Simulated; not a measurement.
(Si,Ti)O2: Ti$_{3}$O$_{8}$Si

A 48-atom cell of (Si,Ti)O2 started in the polar orthorhombic (Pca2_1) structure, site fractions Si 0.250, Ti 0.750, short-range order 0.00 in the first shell of the mixed sites (0 is random, a negative value favours unlike neighbours), space group Pc at the end.

The numbers are results of PBE (plane waves to 420 eV, PAW), not measurements. Spin–orbit coupling is left out; the runs are not spin-polarised; PBE gaps are too small against experiment. Its k-point mesh 4×2×2, Fermi–Dirac width 0.01 eV.

```
Property                                                                                                                                                                                                                  Result
----------------------------------------------  --------------------------------------------------------------------------------------------------------------------------------------------------------------------------------
volume per atom                                                                                                                                                                                                          9.79 Å³
O–Ti bonds                                                                                                                                                                          1.982 Å on average, from 1.850 to 2.205 (72)
O–Si bonds                                                                                                                                                                          1.833 Å on average, from 1.764 to 1.963 (24)
check of the structure type                     not passed: over a tenth of the atoms count other neighbours than the ideal type within 1.2 times their shortest bond (scaled by covalent radii), so no mixing enthalpy is given
PBE gap over the mesh and listed points off it                                                                                                                                                                           2.36 eV
```

```yaml
crystal:
  lattice:
    - [5.43086, 0.00000, -0.01947]
    - [0.00000, 8.97794, 0.00000]
    - [-0.03475, 0.00000, 9.64150]
  atoms:
    - { symbol: Si, position: [0.59735, 0.37086, 0.14302] }
    - { symbol: Ti, position: [0.57556, 0.36958, 0.64660] }
    - { symbol: Ti, position: [0.56947, 0.87407, 0.14477] }
    - { symbol: Ti, position: [0.56524, 0.88691, 0.66003] }
    - { symbol: Si, position: [0.90547, 0.37128, 0.39944] }
    - { symbol: Ti, position: [0.91959, 0.36443, 0.88910] }
    - { symbol: Ti, position: [0.91896, 0.88356, 0.40684] }
    - { symbol: Ti, position: [0.93716, 0.87893, 0.89901] }
    - { symbol: Ti, position: [0.41959, 0.13557, 0.38910] }
    - { symbol: Si, position: [0.40547, 0.12872, 0.89944] }
    - { symbol: Ti, position: [0.43716, 0.62107, 0.39901] }
    - { symbol: Ti, position: [0.41896, 0.61644, 0.90684] }
    - { symbol: Ti, position: [0.07556, 0.13042, 0.14660] }
    - { symbol: Si, position: [0.09735, 0.12914, 0.64302] }
    - { symbol: Ti, position: [0.06524, 0.61309, 0.16003] }
    - { symbol: Ti, position: [0.06947, 0.62593, 0.64477] }
    - { symbol: O, position: [0.85096, 0.47383, 0.06629] }
    - { symbol: O, position: [0.86962, 0.48668, 0.54723] }
    - { symbol: O, position: [0.86828, 0.99041, 0.06457] }
    - { symbol: O, position: [0.88205, 0.00451, 0.56922] }
    - { symbol: O, position: [0.63916, 0.47924, 0.30441] }
    - { symbol: O, position: [0.63774, 0.48615, 0.80665] }
    - { symbol: O, position: [0.62953, 0.99200, 0.31283] }
    - { symbol: O, position: [0.61855, 0.00519, 0.82137] }
    - { symbol: O, position: [0.13774, 0.01385, 0.30665] }
    - { symbol: O, position: [0.13916, 0.02076, 0.80441] }
    - { symbol: O, position: [0.11855, 0.49481, 0.32137] }
    - { symbol: O, position: [0.12953, 0.50800, 0.81283] }
    - { symbol: O, position: [0.36962, 0.01332, 0.04723] }
    - { symbol: O, position: [0.35096, 0.02617, 0.56629] }
    - { symbol: O, position: [0.38205, 0.49549, 0.06922] }
    - { symbol: O, position: [0.36828, 0.50959, 0.56457] }
    - { symbol: O, position: [0.38339, 0.24935, 0.22304] }
    - { symbol: O, position: [0.36451, 0.23357, 0.73768] }
    - { symbol: O, position: [0.36303, 0.73315, 0.23351] }
    - { symbol: O, position: [0.36458, 0.74154, 0.73474] }
    - { symbol: O, position: [0.15124, 0.23367, 0.97247] }
    - { symbol: O, position: [0.12191, 0.24573, 0.48508] }
    - { symbol: O, position: [0.13095, 0.73220, 0.98609] }
    - { symbol: O, position: [0.13570, 0.74200, 0.48201] }
    - { symbol: O, position: [0.62191, 0.25427, 0.98508] }
    - { symbol: O, position: [0.65124, 0.26633, 0.47247] }
    - { symbol: O, position: [0.63570, 0.75800, 0.98201] }
    - { symbol: O, position: [0.63095, 0.76780, 0.48609] }
    - { symbol: O, position: [0.86451, 0.26643, 0.23768] }
    - { symbol: O, position: [0.88339, 0.25065, 0.72304] }
    - { symbol: O, position: [0.86458, 0.75846, 0.23474] }
    - { symbol: O, position: [0.86303, 0.76685, 0.73351] }
```
